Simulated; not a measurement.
A computed series for MgSe: response to strain

Consider MgSe in the rock salt structure (space group Fm-3m, No. 225; a = 5.508 Å). Axes: x, y, z lie along the cube axes.

Strains are applied to the cell and any free atomic positions relax.

All numbers come from PBE/PAW, spin-orbit coupling left out.

Candidates:
(a) tensor shear ε_xy = +2.00 %
(b) tensor shear ε_xy = +0.29 %
(c) tensor shear ε_xy = +0.86 %

Base values:

* **Band gap**: 1.77 eV

### Question
Order them by band gap, highest first.

### Answer
(b) tensor shear ε_xy = +0.29 % (1.74 eV), (c) tensor shear ε_xy = +0.86 % (1.68 eV), (a) tensor shear ε_xy = +2.00 % (1.54 eV)

Gaps are read on the SCF mesh and a high-symmetry path. No phonon test of stability was made.
